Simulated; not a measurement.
## Response to strain in TlBr

Start from TlBr in the CsCl type structure (space group Pm-3m, No. 221).

TlBr has the cubic space group Pm-3m (No. 221), the CsCl type structure, Pearson symbol cP2. Cell: a = b = c = 3.9145 Å, α = β = γ = 90.00°. Tl on 1a is surrounded by 8 Br at 3.390 Å (cubic). Br on 1b sees 8 Tl at 3.390 Å (cubic). (Neighbours: up to the widest gap in distance over summed covalent radii, below 1.35, at either atom; cation-cation and far metal-metal contacts left out.)

Strains are applied to the cell and any free atomic positions relax.

Calculations: PBEsol, PAW, 420 eV (without spin-orbit coupling).

```
isotropic strain (%)  pressure (GPa)
--------------------  --------------
-3                               3.1
-2.5                             2.5
-2                               1.9
-1.5                             1.4
-1                               0.9
-0.5                               ?
0                                0.0
1.5                             -1.1
3                               -1.9
```

Q: Fit P = P₀ − Bδ + Cδ² with δ = (1 + ε)³ − 1 to the rows shown and predict the withheld row.

A: Least squares on the printed values gives P₀ = 0.0 GPa, B = 28.1 GPa, C = 83.6 GPa (largest residual 0.0 GPa); this predicts 0.4 GPa, and the run gives 0.4 GPa, in agreement.

Spin-orbit coupling, missing from the scalar runs, can matter with Tl. Stability against distortions was not tested.
